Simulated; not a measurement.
We consider cubic perovskite CsCdCl3, described by PBE0 (plane waves, PAW).

Numerical settings: plane-wave cutoff 460 eV, 6×6×6 k mesh, Fermi–Dirac smearing 0.01 eV, scalar-relativistic PAW data made under PBE.

Response to compression and expansion:

```tsv
V (Å³/atom)	P (GPa)	direct gap at Γ (eV)	smallest gap on the k mesh (eV)
27.944	1.93	4.619	3.921
28.679	0.90	4.495	3.866
29.590	-0.18	4.348	3.796
30.150	-0.75	4.260	3.752
30.886	-1.41	4.149	3.695
```

The fundamental gap (3.81 eV at the equilibrium volume, on the SCF mesh) lies elsewhere than Γ–Γ.

Note: the cell was held cubic at every volume, so it can be a saddle point above a distorted one. At ambient conditions CsCdCl3 crystallises in a hexagonal perovskite polytype, not in this cubic structure.

Spin–orbit coupling is not included.

The program is a code for electronic structure.
